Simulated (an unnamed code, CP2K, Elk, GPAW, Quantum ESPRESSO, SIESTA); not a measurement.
## Code comparison for VCu₃S₄ (P-43m, 8 atoms in the cell)

Self-consistent single point, at a second geometry (lattice scaled by 0.98). First geometry:

```xyz
8
Lattice="5.3699 0.0000 0.0000 0.0000 5.3699 0.0000 0.0000 0.0000 5.3699" Properties=species:S:1:pos:R:3 pbc="T T T"
V      0.0000     0.0000     0.0000
Cu     0.0000     2.6849     0.0000
Cu     2.6849     0.0000     0.0000
Cu     0.0000     0.0000     2.6849
S      4.0968     1.2731     4.0968
S      1.2731     1.2731     1.2731
S      1.2731     4.0968     4.0968
S      4.0968     4.0968     1.2731
```

Shared settings, as the unnamed code writes them: kpoints.mp_grid.grid = 5 5 5; scf.occupations.method = fermi_dirac; scf.occupations.width = 0.0037 Ry. Potentials and cutoffs stand in the table.

| code | model | ΔF from the first geometry (meV/atom) | pressure (GPa) | largest force (eV/Å) | gap on the mesh (eV) | cutoff |
|---|---|---|---|---|---|---|
| GPAW | PBEsol, GPAW PAW datasets PBEsol (made by gpaw-setup) | 16.3 | 5.31 | 0.945 | 1.281 | 800 eV |
| CP2K | PBEsol, GPW, DZVP-MOLOPT-SR-GTH basis, GTH-PBE potentials (GTH_POTENTIALS) | 16.8 | 5.72 | 1.061 | 1.311 | grid 600 Ry |
| Quantum ESPRESSO | PBEsol, PseudoDojo standard norm-conserving (PBESOL) pseudopotentials | 7.6 | 4.25 | 0.814 | 1.285 | 95 Ry |
| SIESTA | GGA PBEsol, numerical atomic orbitals DZP, PseudoDojo PBEsol standard norm-conserving potentials (rewritten from UPF to PSML) | 5.6 | 4.10 | 1.042 | 1.306 | grid 300 Ry |
| unnamed code | PBEsol, PAW files made with PBE | 8.7 | 4.34 | 0.816 | 1.289 | default |
| Elk | PBEsol, all-electron FP-LAPW, Elk's shipped species files, default APW+lo basis | 15.7 | – | – | 1.309 | default |

A dash marks a value that a program does not give, or that is left out as unsure.

Gaps are read on the mesh.

The spread over the programs that give each value: ΔF from the first geometry within 11.2 meV/atom; pressure within 1.62 GPa; largest force within 0.247 eV/Å; gap on the mesh within 0.030 eV.

CP2K and SIESTA use small atom-centred bases, whose incompleteness enters pressures, forces and empty levels differently from a plane-wave cutoff. Elk treats all electrons, but the usual bases taken here (sphere radii, linearisation, local orbitals, empty states) were not tested for convergence, so the values are no reference for the others. The unnamed code's pressure is given at a fixed set of plane waves, as the other plane-wave codes print theirs; with its correction for the finite basis it is 4.42 GPa. In the pressure, CP2K (by 1.38) lies more than 1 GPa from the median of the plane-wave programs. In the force vectors, GPAW (by 0.128), CP2K (by 0.245) and SIESTA (by 0.226) lie more than 0.08 eV/Å from the median of the plane-wave programs.

The starting cell comes from a database of computed structures (which also holds hypothetical and non-ambient phases and stackings), without a prior relaxation at this level. For this run, on top of that: lattice scaled by 0.98.

Keys are those of the unnamed code.
